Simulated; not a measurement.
AlN: stress against strain

AlN (wurtzite, P6_3mc, 10.645 Å³/atom and stress up to 0.01 GPa in the relaxed cell, c along z) under a strain ε along c (axis z), the other axes held. PBE in a plane-wave DFT program (PAW, default set), 420 eV, 12×12×7 Γ-centred mesh, Fermi-Dirac smearing 0.05 eV; ions are relaxed, or left where forces stay under 0.02 eV/Å, within the symmetry of each cell. Stress is positive for a compressed cell.

Here s stands for strain and y for stress zz.

```
strain (%)  stress zz (GPa)
----------  ---------------
-3.00                     ?
-1.20                  4.25
-0.60                  2.12
0.00                   0.01
0.60                  -2.10
1.20                  -4.20
```

Taking a straight line for y over the 5 complete rows: Means: s 0, y 0.016. About the means, the sum of products is -12.672 and the sum of squares of s is 3.6000; the slope is their ratio. Least squares gives y = 0.016 - 3.5200·s. Residuals (row less fit): 0.010, -0.008, -0.006, -0.004, 0.008; standard error 0.010 (degrees of freedom: 3). The slope gives the elastic constant C33 = 352.0 ± 0.5 GPa (± standard error of the fit, which holds the terms cut off).

Task: What does the fit predict for y at s = -3.00, and how far is the calculated value from it?

Result: y = 0.016 - 3.5200 × (-3.0) = 10.576 GPa. The calculation gives 10.44 GPa, 0.136 GPa below the prediction (0.9 % of the range of y in the table). The row lies outside the fitted rows, so this is an extrapolation. From the scatter of the fitted rows alone, a prediction at this place has a standard error of 0.019 GPa, so the miss is 7.2 times that.

A polynomial of degree 2 through the 10 other runs of the series gives 10.52 there, so a quadratic term alone accounts for only part of the miss; smooth terms of higher order aren't ruled out. Rows are the converged runs of the series near zero and its far end; series whose fitted rows scatter by over a few per cent of the range, as at a crossing or softening among them, aren't shown in this form, nor equations of state whose B0' disagrees with the runs' pressures. Most that stay on the fit to the last digits aren't either.
